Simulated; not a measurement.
# Si under load (space group P6_3/mmc): band-edge transport data

Consider the following.

```
Si
1.0
    3.72093     0.00000     0.00000
   -1.86047     3.22242     0.00000
    0.00000     0.00000     6.16946
Si
4
Direct
  0.33333   0.66667   0.06343
  0.66667   0.33333   0.93657
  0.66667   0.33333   0.56343
  0.33333   0.66667   0.43657
```

Method: r2SCAN with spin-orbit coupling, rigid bands (plane waves, PAW). Condition of this run: hydrostatic pressure 10 GPa (the target of the relaxation). How the cell was made: cell and atoms relaxed with r2SCAN, then loaded as said.

```json
{
 "band_gap": "0.39 eV",
 "electron conductivity mass (300 K, dilute)": "0.193 (x), 0.193 (y), 1.07 (z) mₑ",
 "hole conductivity mass (300 K, dilute)": "0.37 (x), 0.37 (y), 0.53 (z) mₑ",
 "effective density of states N_c (300 K)": "2.6e19 cm⁻³",
 "effective density of states N_v (300 K)": "7.5e18 cm⁻³",
 "density_of_states_mass_electrons": "1.02 mₑ",
 "density_of_states_mass_holes": "0.45 mₑ",
 "Seebeck coefficient, n-type 1e19 cm⁻³, 300 K": "-299 μV/K",
 "Seebeck coefficient, p-type 1e19 cm⁻³, 300 K": "233 μV/K",
 "best p-type power factor at 300 K for τ = 10 fs (best axis; densities from 1e16 to 1e21 cm⁻³ tried, whether or not they can be reached)": "5.6 μW/(cm·K²) at 3e19 cm⁻³"
}
```

Rigid bands; masses and Seebeck coefficients take one relaxation time τ for all states and one kind of carrier; polarons and phonon drag are left out.

Si under load (space group P6_3/mmc) is not the form stable at room temperature and pressure; it is a metastable, high-pressure, high- or low-temperature or hypothetical form.
